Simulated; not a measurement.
KNbO3 (R3m), PBEsol with spin-orbit coupling, rigid bands run with an electronic-structure code: N_v = 3.10e20 cm⁻³ at 300 K and a hole conductivity mass of 1.99 mₑ.

**Question.** For 1e16 holes per cm³ at 300 K, place the Fermi level, estimate the Seebeck coefficient of a parabolic band with constant τ, and give mobility and conductivity for τ = 10 fs.

**Answer.** The level lies k_BT ln(N_v/p) = 0.267 eV above the valence-band maximum. S ≈ +(k_B/e)[ln(N_v/p) + 5/2] = 1107 μV/K, against 1149 μV/K from the full bands (mean over directions). μ = eτ/m = 8.84 cm²/(V·s) and σ = peμ = 0.0142 S/cm. τ is assumed, not computed.

Band transport and this doping are assumed; polarons and phonon drag are left out.

Computed structure with no diffraction record at hand here (it may be known, metastable or hypothetical): KNbO3 (R3m).
